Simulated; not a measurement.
Substrate model: C(111) 1x1 surface, 12 top atoms, 3 bilayers, bottom bilayer H-capped and fixed, every top atom capped by H; cell 7.5 x 8.7 Å; two neighbouring H replaced by OH; about 5 Å thick over the host's atoms, 36 atoms held. Method: PBE-D3(BJ) (plane waves to 420 eV, PAW). k mesh 2 x 1 x 1. The slab states were run without spin polarisation. No Hubbard U. A thicker slab, a larger cell or a denser mesh can move such energies by a tenth of an eV or more. Each barrier is the saddle point's height over the relaxed start (climbing-image NEB, finished by a saddle search where needed); no vibrational corrections are included. The saddle order is not shown. The ends were relaxed from one prepared geometry each.

The reaction: the surface fragment of DMZ exchanges a second ligand with a neighbouring O-H group. It starts from the surface left by an earlier step (DMZ exchanges a ligand with a surface O-H group and alkane forms), after CH4 has left. Bonds to break: O(96)-H(97), Zn(a0)-C(a5). Bonds to form or keep: O(96)-Zn(a0), H(97)-C(a5).

Relaxed start, atoms near the reaction:

```csv
atom,x (Å),y (Å),z (Å)
C(0),-0.007,-0.010,6.698
C(1),1.254,2.164,6.720
C(2),1.259,0.715,6.218
C(3),-0.004,2.903,6.227
C(4),1.257,0.724,4.672
C(5),0.002,2.901,4.675
H(14),-0.029,-0.061,7.809
C(15),-0.003,4.359,6.704
C(16),1.256,6.537,6.709
C(17),1.260,5.085,6.233
C(18),-0.001,-1.458,6.214
H(29),-0.046,4.377,7.813
H(30),1.259,6.542,7.814
C(31),2.520,-0.010,6.707
C(32),3.780,2.171,6.722
C(33),3.774,0.724,6.221
C(34),2.520,2.906,6.256
C(36),2.512,2.905,4.689
H(45),2.527,-0.019,7.811
H(46),3.800,2.168,7.823
C(47),2.528,4.372,6.775
C(49),3.779,5.085,6.214
C(50),2.517,-1.456,6.216
H(61),3.775,6.522,7.807
C(62),-2.516,-0.006,6.706
C(63),-1.265,2.174,6.707
C(64),-1.262,0.723,6.218
C(65),-2.518,2.905,6.218
H(76),-2.517,-0.008,7.814
H(77),-1.294,2.182,7.814
H(92),5.022,4.363,7.809
H(93),-1.258,-2.185,7.811
O(94),2.639,4.484,8.171
O(96),1.259,2.112,8.184
H(97),0.594,1.452,8.449
Zn(a0),1.503,3.869,9.450
C(a5),0.590,3.665,11.129
H(a6),0.855,4.460,11.837
H(a7),-0.498,3.691,10.979
H(a8),0.846,2.700,11.590
```

Q: Predict the barrier and the reaction energy of this step.

A: Barrier 1.84 eV forward and 0.80 eV back, reaction energy +1.04 eV.

Q: How long are the bonds that change, at the top of the path?

A: 
```
pair          start (Å)  top (Å)  end (Å)
------------  ---------  -------  -------
O(96)-H(97)        0.97     1.35     2.84
O(96)-Zn(a0)       2.18     1.94     1.79
H(97)-C(a5)        3.48     1.36     1.10
Zn(a0)-C(a5)       1.92     2.13     2.60
```

Here DMZ is dimethylzinc.
